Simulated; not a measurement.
Consider CdSe in the zinc blende structure (space group F-43m, No. 216; a = 6.196 Å). Axes: x, y, z lie along the cube axes.

(Cell as relaxed with PBE.)

Levels (PAW, earlier PAW set): PBE (420 eV, spin-orbit coupling left out); r2SCAN (500 eV, without spin-orbit coupling).

Each level relaxes its own structure.

| base | PBE | r2SCAN |
|---|---|---|
| volume per atom | 29.74 Å³ | 28.84 Å³ |
| lattice parameter a | 6.196 Å | 6.133 Å |
| band gap | 0.49 eV | 1.03 eV |

Now apply this change: uniaxial stress, 0.5 GPa tension along z; all other stress components relax to zero.

```json
[
 {"quantity": "electron mass", "PBE": "0.055 mₑ along z, 0.049 mₑ across (at Γ)", "r2SCAN": "about 0.092 mₑ (at Γ; one figure, directions not told apart)"},
 {"quantity": "valence-band top at Γ (three highest levels, from the VBM)", "PBE": "0.00, 0.00, -0.08 eV", "r2SCAN": "0.00, 0.00, -0.09 eV"},
 {"quantity": "strain response (xx, yy, zz)", "PBE": "(−0.78, −0.78, +1.92) %", "r2SCAN": "(−0.79, −0.79, +1.92) %"}
]
```

The two nearly agree on the strain and the valence-band splitting, but r2SCAN gives a much heavier electron. Neither level is exact; r2SCAN is the comparison here, not a measurement.

Masses are band curvatures over ±0.01 Å⁻¹ around the edge. Beyond what the load breaks, stability against distortions was not tested.
